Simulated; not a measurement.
Results of LDA (PAW) for Fe₂P (P-62m, No. 189).

Run with plane-wave cutoff 520 eV, 12×12×16 k mesh (along the axes of the cell as run), Fermi–Dirac smearing 0.05 eV, spin-polarised with parallel moments, scalar-relativistic PAW data made under PBE.

Shape and atoms are relaxed at each volume.

Pressure at four volumes; x = ln(V/10.172 Å³). One pressure is withheld.

| V (Å³/atom) | x | P (GPa) |
|---|---|---|
| 9.765 | -0.0408 | ? |
| 9.969 | -0.0202 | 5.87 |
| 10.172 | 0.0000 | 0.00 |
| 10.579 | 0.0392 | -9.82 |

Pass a parabola P(x) through the three rows shown, estimate the bulk modulus and its pressure derivative near zero pressure, and predict the withheld pressure.

Slopes between the rows: (0.00 − (5.87))/(0.0000 − (-0.0202)) = -290.59 and (-9.82 − (0.00))/(0.0392 − (0.0000)) = -250.51 GPa. Their difference over the span 0.0594 is c = 40.08/0.0594 = 674.7 GPa, so P(x) = 5.87 + (-290.59)(x − (-0.0202)) + 674.7 (x − (-0.0202))(x − (0.0000)). At the middle row B = −dP/dx = −[-290.59 + 674.7 × 0.0202] = 277.0 GPa, and B′ = dB/dP = 2c/B = 4.9. At x = -0.0408 the parabola gives 12.42 GPa; the run gives 12.47 GPa. The Birch–Murnaghan fit to the energies at all volumes has B0 = 276 GPa and B′ = 5.0.

Note: the magnetic order was assumed, not searched for or taken from measurement; the moments ended far under their starting size, a low-moment state that need not be the lowest; the volume lies 11 % below that of the published cell; the bulk modulus comes from volumes at which shape and atoms were relaxed.
